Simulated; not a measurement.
The parent structure is ZnS in the zinc blende structure (space group F-43m, No. 216; a = 5.443 Å). Axes: x, y, z lie along the cube axes.

(Cell as relaxed with PBE.)

Levels (PAW, earlier PAW set): PBE (420 eV, without spin-orbit coupling); r2SCAN (500 eV, without spin-orbit coupling).

Each level relaxes its own structure.

| base | PBE | r2SCAN |
|---|---|---|
| volume per atom | 20.16 Å³ | 19.58 Å³ |
| lattice parameter a | 10.287 bohr | 10.186 bohr |
| band gap | 2.01 eV | 2.70 eV |

Perturbation: a free-standing slab of 6 layers (12 atoms, 2 a layer) is cut normal to [110], with 15 Å of vacuum and the in-plane cell held at bulk.

| quantity | PBE | r2SCAN |
|---|---|---|
| band gap | 2.29 eV | [?] |
| gap character | direct at Γ | [?] |
| excess energy per area of both faces (slab less bulk energy over the cell's area: twice a surface energy) | 0.83 J/m² | [?] |

Given the PBE results, estimate those of r2SCAN.


- band gap, r2SCAN: 2.91 eV
- gap character, r2SCAN: direct at Γ
- excess energy per area of both faces (slab less bulk energy over the cell's area: twice a surface energy), r2SCAN: 1.10 J/m²

PBE's band gap lies 0.613 eV below r2SCAN's; PBE's excess energy per area of both faces lies 0.27 J/m² below r2SCAN's; the two agree on the gap character. Neither level is exact; r2SCAN is the comparison here, not a measurement.

The excess energy carries the mismatch between the slab's and the bulk's meshes. No phonon test of stability was made. k-point labels follow each cell's own Brillouin zone.
